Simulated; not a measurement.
**A computed series for NbN: response to strain**

Base system: NbN in the rock salt structure (space group Fm-3m, No. 225; relaxed with 0.1 eV smearing).

```xyz
2
Lattice="0.0000 2.2110 2.2110 2.2110 0.0000 2.2110 2.2110 2.2110 0.0000" Properties=species:S:1:pos:R:3 pbc="T T T"
N      0.0000     0.0000     0.0000
Nb     2.2110     2.2110     2.2110
```

Cartesian axes are those of the cell as printed.

Strains are applied to the cell and any free atomic positions relax; under biaxial strain the out-of-plane vector relaxes too.

Level of theory: PBE (PAW, spin-orbit coupling left out).

Notes on the quantities. energy relative to the base: free energy F.

| change | energy relative to the base | shortest interatomic distance |
|---|---|---|
| base | 0 meV/atom | 2.211 Å |
| biaxial strain −4.38 %, plane normal [001], relaxed out of plane | +110 meV/atom | 2.114 Å |
| biaxial strain +0.55 %, plane normal [001], relaxed out of plane | +1.4 meV/atom | 2.206 Å |
| isotropic strain −0.67 % | +4.3 meV/atom | 2.196 Å |
| isotropic strain +1.58 % | +22 meV/atom | 2.246 Å |
| uniaxial strain ε_xx = +1.98 % | +7.8 meV/atom | 2.211 Å |

No phonon test of stability was made. The final runs are not spin-polarised.
